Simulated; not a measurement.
Start from PtSe2 in the CdI2 type structure (space group P-3m1, No. 164; a = 3.7305 Å, c = 5.2578 Å; layered, stacked along the Cartesian z axis).

Method: DFT with r2SCAN+rVV10, PAW potentials and a 500 eV plane-wave cutoff, no spin-orbit coupling.

For the base:

| Property | Value |
|---|---|
| Gap character | absent |
| Band gap | zero |
| Lattice parameter a | 373.1 pm |
| c/a ratio | 1.409 |

The change: Sn takes the place of Pt on all its sites, then cell and atoms are relaxed.

Tabulated Pauling electronegativity and covalent radius: Pt 2.28, 1.36 Å; Sn 1.96, 1.39 Å.

Task: Predict the new gap character, band gap, lattice parameter a and c/a ratio.

Result: The gap character goes from absent to indirect, K–Γ (71 % along) → k = (0, -1/2, 1/3) in the run's primitive reciprocal basis; the band gap goes from zero to 0.94 eV; the lattice parameter a rises by 9.5 pm, from 373.1 pm to 382.6 pm; the c/a ratio grows by 0.220 to 1.629.

Spin-orbit coupling, missing from the scalar runs, can matter with Pt. Stability against distortions was not tested. All final runs are without spin polarisation. Bulk PtSe2 is a semimetal: its filled and empty bands overlap, here by 0.20 eV.
